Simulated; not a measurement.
Input for Pt 8H (hcchchhc) (a stacking that need not occur in nature):

Input:
```yaml
crystal:
  lattice:
    - [2.807341488, 0.000000028, -0.00000002]
    - [-1.40367077, 2.431229032, 0.000000027]
    - [-0.000000128, 0.000000128, 18.337477515]
  atoms:
    - { symbol: Pt, position: [0.0, 0.0, 0.0] }
    - { symbol: Pt, position: [0.6666667, 1.3333333, 0.125] }
    - { symbol: Pt, position: [0.3333333, 0.6666667, 0.25] }
    - { symbol: Pt, position: [0.0, 0.0, 0.375] }
    - { symbol: Pt, position: [0.3333333, 0.6666667, 0.5] }
    - { symbol: Pt, position: [0.6666667, 1.3333333, 0.625] }
    - { symbol: Pt, position: [0.3333333, 0.6666667, 0.75] }
    - { symbol: Pt, position: [0.6666667, 1.3333333, 0.875] }
basis:
  ecutwfc: 420
  ecutrho_ratio: 4
  xc_grid: 2
kpoints:
  mp_grid: { grid: [21, 21, 3] }
hamiltonian:
  xc: pbe
  dispersion: none
  pseudopotentials: { kind: paw }
scf:
  n_extra_bands: 25
  occupations: { method: fermi_dirac, width: 0.05 }
output:
  forces: true
  stress: true
relax:
  f_tol: 0.01
  max_steps: 60
  cell: { stress_tol: 0.03 }
```

These are PBE (plane waves to 420 eV, PAW) values and carry that method's errors. Spin–orbit coupling is left out. Its k-point mesh 21×21×3, Fermi–Dirac width 0.05 eV.

Problem. Write the closing report of this run, without the band table and long remarks, to eight decimals at most.

Solution. 
```
SCF converged after 9 iterations
Free energy (F): -100183.939552 eV
Harris-Foulkes:  -100183.939552 eV  (|F-HF|=1.46e-11)
Internal energy: -100183.807947 eV  (E = F + TS)
E sigma→0 (E₀):  -100183.873749 eV
Entropy (-TS):   -0.131605 eV (-16.451 meV/atom)
Fermi energy:    22.199098 eV
--- Per-component energies (eV) ---
  E_band       = -1172.915832
  E_kinetic    = 5095.912400
  E_local      = -12119.130972  (includes V_loc(G=0)·N_el)
  E_nonlocal   = 1598.814418
  E_hartree    = 4489.128843
  E_xc         = -2092.500711
  E_vxc        = -2420.391833  (∫ρ·V_xc dr)
  E_paw        = -75631.258861  (= ΣΔE_a)
  E_vpaw       = -2306.379183  (= ΣTr[D̂ρ^β])
  E_aug_tail   = 0.001652  (compensation charges beyond the density's cutoff)
  E_ewald      = -21524.774716
  E_smearing   = -0.131605  (= −TS)
  E_closure    = 0.000000  (closes the sum)
  Σ components = -100183.939552   (vs F -100183.939552, Δ=0.00e0)
--- Forces (eV/Å), atoms counted from 1 ---
  atom   1  Pt    0.00000000     0.00000000    -0.00034728
  atom   2  Pt     0.00000000    0.00000000     0.00083679
  atom   3  Pt    0.00000000     0.00000000    -0.00083679
  atom   4  Pt     0.00000000    0.00000000     0.00034728
  atom   5  Pt     0.00000000    0.00000000     0.00030322
  atom   6  Pt    0.00000000     0.00000000    -0.00100165
  atom   7  Pt     0.00000000    0.00000000     0.00100165
  atom   8  Pt    0.00000000     0.00000000    -0.00030322
  max |Σ_I F_I| component: 9.40e-18 eV/Å
--- Stress (GPa, compression-positive) ---
       -0.012829      0.000000      0.000000
       0.000000      -0.012829       0.000000
       0.000000       0.000000      -0.025889
  P = ⅓ Tr σ = -0.0172 GPa (-0.172 kbar)
--- Relaxed structure (5 steps of the walk, 5 accepted, 1 SCFs on fresh bases) ---
  F+E_penalty+E_count = -100183.93955181 eV   max|allowed force component| = 1.002e-3 eV/Å   (the final SCF, on the basis selected at the relaxed cell)
  cell:  # Å, volume = 125.5340 Å³
    - [2.78658515, 2.87966107e-8, 0.0]
    - [-1.39329260, 2.41325352, 0.0]
    - [1.34347757e-9, 0.0, 18.66750236]
  atoms:
    - { symbol: Pt, position: [0.0, 0.0, 0.00068284] }
    - { symbol: Pt, position: [0.66666667, 1.33333333, 0.12574664] }
    - { symbol: Pt, position: [0.33333333, 0.66666667, 0.24925336] }
    - { symbol: Pt, position: [0.0, 0.0, 0.37431716] }
    - { symbol: Pt, position: [0.33333333, 0.66666667, 0.49927745] }
    - { symbol: Pt, position: [0.66666667, 1.33333333, 0.62422802] }
    - { symbol: Pt, position: [0.33333333, 0.66666667, 0.75077198] }
    - { symbol: Pt, position: [0.66666667, 1.33333333, 0.87572255] }
```

Cost: very roughly 4 core-minutes.
